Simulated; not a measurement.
# Cr₂FeS₄ in the spinel structure (space group Fd-3m, No. 227; ferrimagnetic)

```
CELL_PARAMETERS angstrom
      0.00000     4.84814     4.84814
      4.84814     0.00000     4.84814
      4.84814     4.84814     0.00000
ATOMIC_POSITIONS crystal
  Cr 0.62500 0.12500 0.62500
  Cr 0.62500 0.62500 0.62500
  Cr 0.12500 0.62500 0.62500
  Cr 0.62500 0.62500 0.12500
  Fe 0.25000 0.25000 0.25000
  Fe 0.00000 0.00000 0.00000
  S  0.38200 0.85401 0.38200
  S  0.86800 0.86800 0.86800
  S  0.85401 0.38200 0.38200
  S  0.86800 0.86800 0.39599
  S  0.38200 0.38200 0.85401
  S  0.39599 0.86800 0.86800
  S  0.38200 0.38200 0.38200
  S  0.86800 0.39599 0.86800
```

The values are results of PBEsol (PAW; 420 eV plane waves; no SOC), not measurements. Γ-centred 7×7×7 mesh, Fermi–Dirac width 0.05 eV.

- Volume per atom: 16.28 Å³
- Density: 4.20 g/cm³
- Band gap: zero
- Magnetic state: ferrimagnetic
- Total energy: -2098.741 eV/atom (σ→0; compares only within this code and set-up)

Other magnetic orders, which the real material may have, were not ruled out. Stability against distortions was not tested. Starting moments died away, wholly or in part, for the base; another magnetic solution may exist.
